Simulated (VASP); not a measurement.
ZnSe: band gap against strain

ZnSe (zinc blende, F-43m, 21.630 Å³/atom and stress up to 0.15 GPa in the relaxed cell, cube axes along x, y and z) under an engineering shear γ in the xy plane. LDA in VASP (plane waves, PAW), 480 eV, 10×10×10 Γ-centred mesh, Gaussian smearing 0.05 eV; ions are relaxed, or left where forces stay under 0.02 eV/Å, within the symmetry of each cell. Against the start cell, which lies near the measured one, the relaxed cell differs by -5.1 % in volume; the values below rest on it. Gaps are the smallest on the run's k-mesh, which can miss an edge that lies off it, without spin-orbit coupling; in all rows the valence edge lies at Γ and the conduction edge at Γ.

Here s stands for strain and Eg for gap.

| strain (%) | gap (eV) |
|---|---|
| 0.00 | 1.279 |
| 0.50 | 1.263 |
| 1.00 | 1.246 |
| 1.50 | 1.228 |
| 3.00 | ? |

Problem. Fit Eg against s with a straight line, and predict the withheld value at s = 3.00.

Solution. Means: s 0.75000, Eg 1.2540. About the means, the sum of products is -0.042500 and the sum of squares of s is 1.2500; the slope is their ratio. Least squares gives Eg = 1.2795 - 0.03400·s. Residuals (row less fit): -0.0005, 0.0005, 0.0005, -0.0005; standard error 0.0007 (degrees of freedom: 2). Over these rows the gap moves by -3.40 ± 0.06 eV per unit strain. This slope holds for positive γ only: a shear of the opposite sign is equivalent by symmetry in zinc blende, so the gap falls for either sign, with a kink at zero where the degenerate valence edge splits. At the withheld row, Eg = 1.2795 - 0.03400 × 3.0 = 1.1775 eV. The calculation gives 1.171 eV, 0.0065 eV below the prediction (6.0 % of the range of Eg in the table, withheld row included). The row lies outside the fitted rows, so this is an extrapolation. From the scatter of the fitted rows alone, a prediction at this place has a standard error of 0.0016 eV, so the miss is 4.1 times that.

A polynomial of degree 2 through the 6 other runs of the series gives 1.171 there, so most of the miss is curvature that the fit leaves out. Spin-orbit coupling is left out, which can shift this property for ZnSe. Rows are the converged runs of the series near zero and its far end, less any whose ions stayed unrelaxed beside relaxed ones; series whose fitted rows scatter by over a few per cent of the range, as at a crossing or softening among them, aren't shown in this form. Most that stay on the fit to the last digits aren't either.
